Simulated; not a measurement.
The program is run on a (001) slab of TiC (cut from a parent of space group no. 225; 8 atoms in the cell), and the run fails. The aim is a self-consistent single point with DFT, PBE, plane waves, PAW files.

Cell that was meant: a = 3.0888 Å, b = 4.3683 Å, c = 22.4972 Å, α = 90.00°, β = 90.00°, γ = 135.00°.

Part of the input:

```yaml
    - [-3.08882500, 3.08882500, 0.00000000]
    - [0.00000000, 0.00000000, 22.49720000]
  atoms:
    - { symbol: C, pos: [0.00000000, 0.50000000, 0.45187000] }
    - { symbol: C, position: [0.00000000, 0.00000000, 0.35560000] }
    - { symbol: C, position: [0.00000000, 0.50000000, 0.64440000] }
    - { symbol: C, position: [0.00000000, 0.00000000, 0.54813500] }
```

Output (repeated stretches shortened):

```
Error: YAML parse error: error: line 8 column 20: unknown field `pos`, expected one of symbol, position, position_ang, spin, spin_axis, wyckoff
  --> <input>:8:20
   |
 6 |     - [0.00000000, 0.00000000, 22.49720000]
 7 |   atoms:
 8 |     - { symbol: C, pos: [0.00000000, 0.50000000, 0.45187000] }
   |                    ^ unknown field `pos`, expected one of symbol, position, position_ang, spin, spin_axis, wyckoff
 9 |     - { symbol: C, position: [0.00000000, 0.00000000, 0.35560000] }
10 |     - { symbol: C, position: [0.00000000, 0.50000000, 0.64440000] }
   |
```

Question: From the messages shown, name the fault and mend the input.

Answer: The program does not know the word pos. To fix it, write position. The program stopped before any SCF iteration.

The sound input it was made from differs as follows (other fixes are possible):
```diff
-    - { symbol: C, pos: [0.00000000, 0.50000000, 0.45187000] }
+    - { symbol: C, position: [0.00000000, 0.50000000, 0.45187000] }
```

With that input, the run converged in 13 iterations: free energy E − TS (on the zero of these files) -11006.9245 eV; Fermi level (on the code's own zero) 3.06 eV; largest force (vector length) 1.494 eV/Å (DFT, PBE, plane waves, PAW files).

On the sound input: the starting cell comes from a database of computed structures (which also holds hypothetical and non-ambient phases and stackings), without a prior relaxation at this level. The slab is cut from that crystal, and its faces are unrelaxed. Its lattice was rescaled in the plane by a random factor within 2.5 % of one. Spin polarisation is off. Forces in this geometry exceed 1 eV/Å.
